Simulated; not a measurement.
Reference: LaWN₃ (R3c), PBEsol, rigid bands (plane waves, PAW, scalar-relativistic); axes and stresses refer to this cell.

```
LaWN3
1.0
    2.82378     1.63031     4.57661
   -2.82378     1.63031     4.57661
    0.00000    -3.26062     4.57661
La W N
2 2 6
Direct
  0.53679   0.53679   0.53679
  0.03679   0.03679   0.03679
  0.78547   0.78547   0.78547
  0.28547   0.28547   0.28547
  0.00036   0.10328   0.55579
  0.55579   0.00036   0.10328
  0.10328   0.55579   0.00036
  0.05579   0.60328   0.50036
  0.60328   0.50036   0.05579
  0.50036   0.05579   0.60328
```

The electron conductivity mass comes out as 0.94 mₑ and the band gap comes out as 0.99 eV. The hole conductivity mass comes out as 1.51 mₑ.

Change: spin-orbit coupling switched on. What happens to electron conductivity mass, band gap, hole conductivity mass?

electron conductivity mass rises to 1.09 mₑ; band gap falls to 0.93 eV; hole conductivity mass moves little, to 1.50 mₑ.

Masses are for dilute carriers at 300 K, harmonic means over directions unless an axis is named. Spin-orbit coupling is left out unless a row names it. 

Computed structure with no diffraction record at hand here (it may be known, metastable or hypothetical): LaWN3 (R3c).
